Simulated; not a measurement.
A relaxation of cell and atoms of V3Ge (Pm-3n, 8 atoms in the cell) with the program.

Method of the run: PBEsol, default PAW files made with PBE (plane waves).

The change in words: atoms on their sites; basis.ecutwfc: 420 eV → 295 eV; relax: default → cell and atoms. Reference geometry:
```yaml
crystal:
  lattice:
    - [4.76388, 0.00000, 0.00000]
    - [0.00000, 4.76388, 0.00000]
    - [0.00000, 0.00000, 4.76388]
  atoms:
    - { symbol: V, position: [0.50000, 0.25000, 0.00000], spin: 2.0 }
    - { symbol: V, position: [0.50000, 0.75000, 0.00000], spin: 2.0 }
    - { symbol: V, position: [0.26050, 0.00000, 0.50000], spin: 2.0 }
    - { symbol: V, position: [0.75000, 0.00000, 0.50000], spin: 2.0 }
    - { symbol: V, position: [0.00000, 0.50000, 0.25000], spin: 2.0 }
    - { symbol: V, position: [0.00000, 0.50000, 0.75000], spin: 2.0 }
    - { symbol: Ge, position: [0.50000, 0.50000, 0.50000] }
    - { symbol: Ge, position: [0.00000, 0.00000, 0.00000] }
```
(The spins are starting values, not results.)

Reference input (self-consistent single point, DFT, PBEsol, plane waves, default PAW files made with PBE): basis.ecutwfc = 420 eV; kpoints.mp_grid.grid = 3 3 3; hamiltonian.xc = pbesol; hamiltonian.pseudopotentials = {kind: paw} (the program's default PAW files); magnetization.spin_polarized = true; scf.occupations.method = fermi_dirac; scf.occupations.width = 0.1 eV. This run's input differs from it in these lines:

Input:
```diff
@@ -8,3 +8,3 @@
     - { symbol: V, position: [0.50000000, 0.75000000, 0.00000000], spin: 2.0 }
-    - { symbol: V, position: [0.26049600, 0.00000000, 0.50000000], spin: 2.0 }
+    - { symbol: V, position: [0.25000000, 0.00000000, 0.50000000], spin: 2.0 }
     - { symbol: V, position: [0.75000000, 0.00000000, 0.50000000], spin: 2.0 }
@@ -15,3 +15,3 @@
 basis:
-  ecutwfc: 420.0 eV
+  ecutwfc: 295.0 eV
 kpoints:
@@ -25,2 +25,4 @@
   occupations: { method: fermi_dirac, width: 0.1 eV }
+relax:
+  cell: {}
 output:
```

The program printed (abridged):

```
   [... SCF lines of the steps left out ...]
relax step   1: F+E_penalty+E_count = -25820.18671021 eV  Δ(F+E_penalty+E_count) = +0.000e0 eV  max|allowed force component| = 1.315e-17 eV/Å  Δτ_max = 0.0000 Å  P = -6.578 GPa  Ω = 108.114 Å³  (16 SCF iters, accepted)
relax step   2: F+E_penalty+E_count = -25820.83726313 eV  Δ(F+E_penalty+E_count) = -6.506e-1 eV  max|allowed force component| = 2.501e-17 eV/Å  Δτ_max = 0.0000 Å  P = +7.256 GPa  Ω = 103.785 Å³  energy of the carried Pulay correction = +6.575e-1 eV  [...]
   [... lines left out ...]
relax step 120: F+E_penalty+E_count = -25820.43837515 eV  Δ(F+E_penalty+E_count) = -5.169e-3 eV  max|allowed force component| = 3.795e-17 eV/Å  Δτ_max = 0.0000 Å  P = -0.002 GPa  Ω = 103.833 Å³  energy of the carried Pulay correction = +5.153e-3 eV  [...]
relax step 121: F+E_penalty+E_count = -25820.35161373 eV  Δ(F+E_penalty+E_count) = +8.676e-2 eV  max|allowed force component| = 3.932e-17 eV/Å  Δτ_max = 0.0000 Å  P = +0.130 GPa  Ω = 103.833 Å³  stress off target by 1.30e-1 GPa  SCF on the basis [...]
basis re-selected at this cell: Δ(F+E_penalty+E_count) = +8.676e-2 eV, ΔP = +0.132 GPa vs the last step
   [... lines left out ...]
Absolute magnetization: 0.0000 μB (∫|ρ↑−ρ↓|, with the PAW one-centre terms)
Free energy (F): -25820.351614 eV
Fermi energy:    17.055163 eV
Error: variable-cell relaxation did not converge after 121 `relax_step` rows, as none of its last 58 fresh-basis SCF(s) at a relaxed cell met both thresholds with a finite energy. The last misses `relax.cell.stress_tol`: largest allowed force component 3.93e-17 eV/Å (`relax.f_tol` 1.00e-2 eV/Å), stress off the target on the free part of the cell 1.30e-1 GPa (`relax.cell.stress_tol` 5.00e-2 GPa), F+E_penalty+E_count -25820.35161373 eV. The closest is row 17, whose structure comes with this error. Larger ratio of force or stress to its threshold at each such SCF whose figures are numbers: 70.588, 23.689, 8.906, 3.012, 3.099, 1.963, 2.967, 2.823, 2.726, 2.586, 2.646, 2.596, 2.641, [...]
  cell:  # Å, volume = 103.8526 Å³
   [... lines left out ...]
    - [9.328723168125673e-35, -5.135813185032629e-34, 4.700445964311639]
  atoms:
    - { symbol: V, position: [0.49999999999999994, 0.24999999999999997, -1.869224176449643e-35] }
    - { symbol: V, position: [0.49999999999999994, 0.7499999999999999, -1.005100740834906e-36] }
    - { symbol: V, position: [0.24999999999999997, -3.407822026960561e-35, 0.49999999999999994] }
    - { symbol: V, position: [0.7499999999999999, 2.229954174331547e-35, 0.49999999999999994] }
    - { symbol: V, position: [-7.408299813993611e-36, 0.49999999999999994, 0.24999999999999997] }
    - { symbol: V, position: [-1.5125861394397945e-36, 0.49999999999999994, 0.7499999999999999] }
    - { symbol: Ge, position: [0.49999999999999994, 0.49999999999999994, 0.49999999999999994] }
    - { symbol: Ge, position: [-2.2890305742582703e-36, 4.274968167340058e-37, -1.794705250819819e-36] }
```

The relaxation ended unconverged.  The full log also holds: “iter 9 did not close the SCF: its close was put off for a magnetic moment that had not settled (scf_convergence_deferred on its scf_iter line)”. The full log also holds: “iter 8 did not close the SCF: its close was put off for a magnetic moment that had not settled (scf_convergence_deferred on its scf_iter line)”.

The starting cell comes from a database of computed structures (which also holds hypothetical and non-ambient phases and stackings), without a prior relaxation at this level. Its lattice was rescaled by up to half a per cent. The program warned that a starting moment was not kept. The cutoff lies below the one recommended for these files.

Cost on one core of a shared machine: roughly 10 min.
